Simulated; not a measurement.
# BN: band gap against strain

BN (layered hexagonal, P6_3/mmc, 8.997 Å³/atom at rest, c along z) under a strain ε along a direction in the basal plane (axis x), the other axes held. PBE-D3(BJ) in a plane-wave DFT program (PAW, default set), 420 eV, 15×15×5 Γ-centred mesh, Fermi-Dirac smearing 0.05 eV; ions are relaxed within the symmetry of each cell. Gaps are the smallest over the k-mesh and a band path, without spin-orbit coupling; in all rows the valence edge lies at about 1.5 Å⁻¹ from Γ and the conduction edge at about 1.4 Å⁻¹ from Γ.

Here s stands for strain and Eg for gap.

```csv
strain (%),gap (eV)
0.00,4.24
0.60,4.21
1.20,4.17
1.80,4.14
3.00,?
```

Fit Eg against s with a straight line, and predict the withheld value at s = 3.00.

Means: s 0.90000, Eg 4.190. About the means, the sum of products is -0.10200 and the sum of squares of s is 1.8000; the slope is their ratio. Least squares gives Eg = 4.241 - 0.0567·s. Residuals (row less fit): -0.001, 0.003, -0.003, 0.001; standard error 0.003 (degrees of freedom: 2). Over these rows the gap moves by -5.7 ± 0.2 eV per unit strain. At the withheld row, Eg = 4.241 - 0.0567 × 3.0 = 4.071 eV. The calculation gives 4.09 eV, 0.019 eV above the prediction (12.7 % of the range of Eg in the table). The row lies outside the fitted rows, so this is an extrapolation. The fitted rows scatter only by rounding.

Rows are the converged runs of the series near zero and its far end; series whose fitted rows scatter by over a few per cent of the range, as at a crossing or softening among them, aren't shown in this form. Most that stay on the fit to the last digits aren't either.
